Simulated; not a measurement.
Base system: CdS in the wurtzite structure (space group P6_3mc, No. 186; a = 4.124 Å, c = 6.712 Å).

Perturbation: Zn takes the place of Cd on all its sites, then cell and atoms are relaxed.

Levels (PAW, earlier PAW set): PBEsol (420 eV, no SOC); PBEsol+SOC (420 eV, spin-orbit coupling included).

The geometry is relaxed with PBEsol.

PBEsol lowest conduction level above the VBM at special points: Γ 2.15 eV; L 3.40 eV; A 3.49 eV; M 3.51 eV
PBEsol pressure: 0.00 GPa

Task: What hole mass does PBEsol+SOC give, and how does going to it from PBEsol change the lowest conduction level above the VBM at special points and the pressure?

Result: The hole mass comes out as 1.5 mₑ along c, 0.31 mₑ across (at Γ); the lowest conduction level above the VBM at special points goes from Γ 2.15 eV; L 3.40 eV; A 3.49 eV; M 3.51 eV to Γ 2.13 eV; L 3.38 eV; A 3.47 eV; M 3.48 eV; the pressure hardly moves (0.00 GPa against -0.02 GPa).

Single points use the geometry relaxed with PBEsol. The spin-orbit shifts are approximate. The levels and masses belong to the bands next to the band gap. Masses are band curvatures over ±0.01 Å⁻¹ around the edge. Stability against distortions was not tested.
